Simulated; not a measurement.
Defect: interstitial H in rock-salt TiN, neutral cell. The step: H moves alone to another site; the atom moves 1.15 Å along (0.00, 0.00, -0.27) of the unit cell; the moving atom starts with neighbours N at 1.04; 3 Ti at 1.95 Å and ends with N at 1.04; 3 Ti at 1.95 Å. DFT values are from the program (plane-wave PAW, 420 eV unless said) in a cell of 64 host sites, spin-restricted, static, with no finite-size correction. Sites that were not tried may lie lower. For the PBE band: the saddle point's order was not checked, and it lies on a symmetry element of the cell, where a band can be held. The 2×2×2 mesh is too coarse for the geometries: on the 4×4×4 mesh, forces of over 0.5 eV/Å remain on host Ti atoms at the saddle point. The close barriers on the two meshes therefore don't show that the barrier is converged, and relaxing on the denser mesh could change it.

```json
[
 {"Level": "CHGNet universal potential (has no charge state), its own band", "Forward barrier (eV)": "0.11", "Cost of the band or of the saddle's single point": "-"},
 {"Level": "PBE, a 2×2×2 k-point mesh shifted by half a step, band relaxed", "Forward barrier (eV)": "0.14", "Cost of the band or of the saddle's single point": "around 29 core-minutes (rough)"},
 {"Level": "PBE, a 4×4×4 k-point mesh shifted by half a step, same geometries", "Forward barrier (eV)": "0.16", "Cost of the band or of the saddle's single point": "roughly 13 core-minutes"},
 {"Level": "r2SCAN at 500 eV, a 2×2×2 k-point mesh shifted by half a step, same geometries", "Forward barrier (eV)": "0.14", "Cost of the band or of the saddle's single point": "very roughly 4 core-minutes"}
]
```

The program is a first-principles code.
